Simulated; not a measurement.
## Response to strain in NaCl

Start from NaCl in the rock salt structure (space group Fm-3m, No. 225; a = 5.601 Å). Axes: x, y, z lie along the cube axes.

Strains are applied to the cell and any free atomic positions relax; under biaxial strain the out-of-plane vector relaxes too.

Method: PBEsol (plane waves to 420 eV, PAW, scalar-relativistic without spin-orbit coupling).

Notes on the quantities. energy relative to the base: free energy F.

| biaxial strain, plane normal [001], relaxed out of plane (%) | energy relative to the base (meV/atom) |
|---|---|
| -3 | 8.7 |
| -2.5 | 5.9 |
| -2 | 3.7 |
| -1.5 | ? |
| -1 | 0.9 |
| -0.5 | 0.2 |
| 0 | 0.0 |

Fit ΔE = Aε² + Bε³ (ε in %) to the rows shown and predict the withheld row.

Least squares on the printed values gives A = 0.842 and B = -0.041 meV/atom (largest residual 0.0 meV/atom); this predicts 2.0 meV/atom, and the run gives 2.1 meV/atom, in agreement.

Whether these cells are dynamically stable was not tested.

The program is a first-principles code.
